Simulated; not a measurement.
A (6,6) carbon nanotube, off equilibrium:

```
CELL_PARAMETERS angstrom
     19.50000     0.00000     0.00000
      0.00000    19.50000     0.00000
      0.00000     0.00000     2.46600
ATOMIC_POSITIONS crystal
  C  0.70599 0.53632 0.50000
  C  0.69655 0.57154 0.00000
  C  0.66023 0.63445 0.00000
  C  0.63445 0.66023 0.50000
  C  0.57154 0.69655 0.50000
  C  0.53632 0.70599 0.00000
  C  0.46368 0.70599 0.00000
  C  0.42846 0.69655 0.50000
  C  0.36555 0.66023 0.50000
  C  0.33977 0.63445 0.00000
  C  0.30345 0.57154 0.00000
  C  0.29401 0.53632 0.50000
  C  0.29401 0.46368 0.50000
  C  0.30345 0.42846 0.00000
  C  0.33977 0.36555 0.00000
  C  0.36555 0.33977 0.50000
  C  0.42846 0.30345 0.50000
  C  0.46368 0.29401 0.00000
  C  0.53632 0.29401 0.00000
  C  0.57154 0.30345 0.50000
  C  0.63445 0.33977 0.50000
  C  0.66023 0.36555 0.00000
  C  0.69655 0.42846 0.00000
  C  0.70599 0.46368 0.50000
```

The numbers are results of PBE (plane waves to 420 eV, PAW), not measurements. Mesh 1×1×30. No spin polarisation. Periodic along z alone, with about 11 Å of vacuum beside it. An idealised model, rolled from the flat sheet. Fermi–Dirac width 0.05 eV.

**Question.** What forces act on the atoms (eV/Å, in the order given)?

**Answer.** 
```csv
atom,Fx,Fy,Fz
C1,0.104,0.056,0.000
C2,0.118,0.004,0.000
C3,0.062,0.100,0.000
C4,0.100,0.062,0.000
C5,0.004,0.118,0.000
C6,0.056,0.104,0.000
C7,-0.056,0.104,0.000
C8,-0.004,0.118,0.000
C9,-0.100,0.062,0.000
C10,-0.062,0.100,0.000
C11,-0.118,0.004,0.000
C12,-0.104,0.056,0.000
C13,-0.104,-0.056,0.000
C14,-0.118,-0.004,0.000
C15,-0.062,-0.100,0.000
C16,-0.100,-0.062,0.000
C17,-0.004,-0.118,0.000
C18,-0.056,-0.104,0.000
C19,0.056,-0.104,0.000
C20,0.004,-0.118,0.000
C21,0.100,-0.062,0.000
C22,0.062,-0.100,0.000
C23,0.118,-0.004,0.000
C24,0.104,-0.056,0.000
```
